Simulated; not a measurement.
The reference is BAs in the zinc blende structure (space group F-43m, No. 216; a = 4.809 Å). Axes: x, y, z lie along the cube axes.

Now apply this change: biaxial strain +1.25 %, plane normal [111], relaxed out of plane (Cartesian); in-plane vectors clamped, the third vector and the atoms free.

The values are results of PBE (plane waves to 420 eV, PAW, scalar-relativistic without spin-orbit coupling), not measurements.

Q: Give the band edges at the high-symmetry points of the new zone, measured from its valence-band maximum.

A: 
```
point  valence edge (eV)  conduction edge (eV)
-----  -----------------  --------------------
Γ                   0.00                  3.09
T                  -1.91                  2.19
H₂                 -5.00                  5.15
H₀                 -5.00                  5.15
L                  -1.76                  2.44
S₀                 -3.34                  2.08
S₂                 -3.34                  2.08
F                  -3.89                  1.32
```

The gap is 1.16 eV, indirect, Γ → F–Γ (18 % along).

No phonon test of stability was made. k-point labels follow each cell's own Brillouin zone.

The program is a quantum-chemistry and plane-wave code.
